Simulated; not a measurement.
Data:

```yaml
crystal:
  lattice:
    - [0.02871, 2.62333, 2.62333]
    - [2.62333, 0.02871, 2.62333]
    - [2.62333, 2.62333, 0.02871]
  atoms:
    - { symbol: Mg, position: [0.00000, 0.00000, 0.00000] }
    - { symbol: S, position: [0.50000, 0.50000, 0.50000] }
```

Calculation: r2SCAN with spin-orbit coupling, rigid bands (plane waves, PAW). Condition of this run: uniaxial stress along [111] of -2 GPa (compression positive) (the target of the relaxation). Geometry: cell and atoms relaxed with r2SCAN, then loaded as said.

Q: Predict the hole conductivity mass (n e² τ/σ) at 300 K, with σ taken along a Cartesian axis (σxx = σyy = σzz here).

A: 1.07 mₑ. The mass is not isotropic: the off-diagonal elements of σ are negative and sizeable, so holes are heavier along the stress axis [111] than across it.

Q: What conductivity effective mass do dilute electrons have at 300 K, along the same Cartesian axis?

A: 0.36 mₑ.

Q: And the band gap?

A: 3.36 eV at this level; semilocal functionals usually fall short of the measured gap.

Rigid bands, one relaxation time for all states, no polarons.
